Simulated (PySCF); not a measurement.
PySCF 2.14.0, HF/def2-svp, df: Zr(Cl)(I)3 ([Cl][Zr]([I])([I])[I]), 5 atoms. The geometry is a generated start, not checked to be a minimum at this level.

```json
{
 "task": "energy",
 "method": "hf",
 "basis": "def2-svp",
 "mol.max_memory": "16000 MB",
 "mf.max_cycle": "100",
 "mf.init_guess": "minao (default)",
 "effective_core_potentials": "those of the basis set, past Kr",
 "basis functions (base settings)": "127"
}
```

Machine A. It runs on a single node (AMD EPYC (Zen 5), 96 cores on 1 socket, no SMT, 12 L3 cache groups).

Machine B. Hardware: Arm Neoverse V2, 96 cores on 1 socket, no SMT, 1 L3 cache group; 94 cores' worth of CPU time may be used.

Wall times, medians of two to five repeats, each run alone on the node (launch to exit). Processes are pinned to neighbouring cores unless said otherwise. Build: conda-forge: OpenMP (GNU), OpenBLAS with its own threads, libcint, Libxc. Other compilers and libraries give other times. Scratch files lie in a memory file system. The time of a restarted run leaves out the earlier run that it starts from. On B the build is PyPI wheel: OpenMP (GNU), a bundled serial OpenBLAS 0.3.3 under its C layer, NumPy's threaded OpenBLAS held to generic ARMv8 kernels, libcint, Libxc.

All on 16 threads, 1 BLAS thread. Base settings, kept where nothing else is said: two_electron_scheme = density fitting, mf.diis_space = 8 (default), mf.conv_tol = 1e-09 (default), mf.DIIS = CDIIS (default), mf.level_shift = 0 (default), start = initial guess (default), newton = off (default). On machine A:

```tsv
run	wall time on A
the base settings	1.1 s
mf.diis_space = 16	1.1 s
mf.conv_tol = 1e-05 Hartree	1.0 s
mf.DIIS = ADIIS	1.2 s
mf.level_shift = 0.5 Hartree	1.1 s
mf.conv_tol = 1e-11 Hartree	1.1 s
start = chkfile of a nearby geometry	1.0 s
two_electron_scheme = exact four-centre integrals, newton = Hessian by the SCF's own integrals	1.2 s
```

**Question.** What do these runs take on the other node, and does the best choice change?

**Answer.** 
```
run                                                                                                 A      B  B over A
----------------------------------------------------------------------------------------------  -----  -----  --------
the base settings                                                                               1.1 s  1.5 s       1.4
mf.diis_space = 16                                                                              1.1 s  1.5 s       1.4
mf.conv_tol = 1e-05 Hartree                                                                     1.0 s  1.4 s       1.4
mf.DIIS = ADIIS                                                                                 1.2 s  1.9 s       1.6
mf.level_shift = 0.5 Hartree                                                                    1.1 s  1.7 s       1.5
mf.conv_tol = 1e-11 Hartree                                                                     1.1 s  1.6 s       1.5
start = chkfile of a nearby geometry                                                            1.0 s  1.4 s       1.4
two_electron_scheme = exact four-centre integrals, newton = Hessian by the SCF's own integrals  1.2 s  1.5 s       1.2
```

B takes 1.2 to 1.6 times the time of A. The shortest run is start = chkfile of a nearby geometry on both, with others too close to call.
